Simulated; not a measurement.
Start of a relaxation of zinc blende BN, (110) cell, strained to C (held in plane at the lattice of C):

```
CELL_PARAMETERS angstrom
      2.52547     0.00000     0.00000
      0.00000     3.57155     0.00000
      0.00000     0.00000     2.59762
ATOMIC_POSITIONS crystal
  B  0.00000 0.00000 0.00000
  N  0.50000 0.25000 0.00000
  B  0.50000 0.50000 0.50000
  N  0.00000 0.75000 0.50000
```

The numbers are results of PBE (plane waves to 420 eV, PAW), not measurements. No spin–orbit coupling. Its k-point mesh 12×9×12, Fermi–Dirac width 0.01 eV.

Held fixed: cell quantities a, b, angles; free forces relaxed under 0.01 eV/Å.

Question: What does it relax into, and how much energy is released?

Answer: The energy falls by 0.007 eV, and the end has space group Imm2, which the start had and the run cannot lower.

```
CELL_PARAMETERS angstrom
      2.52547     0.00000     0.00000
      0.00000     3.57155     0.00000
      0.00000     0.00000     2.57184
ATOMIC_POSITIONS crystal
  B  0.00000 0.99973 0.00000
  N  0.50000 0.25027 0.00000
  B  0.50000 0.49973 0.50000
  N  0.00000 0.75027 0.50000
```
